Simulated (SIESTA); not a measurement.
Band structure of a (001) slab of RuAl (cut from a parent of space group no. 221; 6 atoms in the cell).

```
CELL_PARAMETERS angstrom
      2.99000     0.00000     0.00000
      0.00000     2.99000     0.00000
      0.00000     0.00000    21.47500
ATOMIC_POSITIONS crystal
  Al 0.49740 0.48972 0.32662
  Al 0.50099 0.48673 0.46360
  Al 0.47156 0.47903 0.60415
  Ru 0.02773 0.03209 0.39396
  Ru 0.00028 0.99873 0.53690
  Ru 0.00204 0.01370 0.67475
```

Method: SIESTA with GGA PBE, numerical atomic orbitals DZP, PseudoDojo PBE standard norm-conserving potentials (rewritten from UPF to PSML).

Settings: XC.functional = GGA; XC.authors = PBE; potentials = PseudoDojo PBE standard; PAO.BasisSize = DZP; PAO.EnergyShift = 0.005 Ry; MeshCutoff = 300 Ry; kgrid.MonkhorstPack = 6 6 1; OccupationFunction = FD; ElectronicTemperature = 100 meV; MaxSCFIterations = 150; SCF.Mixer.Method = Pulay; SCF.Mixer.Weight = 0.2; SCF.Mixer.History = 8; SCF.DM.Tolerance = 1.0E-04.

The starting cell has typed, rounded lattice constants, without a prior relaxation at this level. The slab is cut from that crystal, and its faces are unrelaxed. Its atoms were displaced at random. Spin polarisation is off. The two faces of this cut differ, and no dipole correction was used. Values carry the incompleteness of an atom-centred basis.

Levels in eV from the Fermi level, bands 25 to 30:
| point | 25 | 26 | 27 | 28 | 29 | 30 |
|---|---|---|---|---|---|---|
| M | -0.25 | 0.70 | 1.44 | 1.54 | 1.59 | 1.68 |
| Γ | -0.77 | 0.00 | 0.02 | 0.06 | 0.14 | 0.30 |
| X | -1.32 | -0.95 | -0.73 | -0.42 | 0.09 | 0.31 |

Bands cross the Fermi level along this path, so the cell is metallic at this level.

Higher empty bands are left out: an atom-centred basis made for the valence describes them poorly.
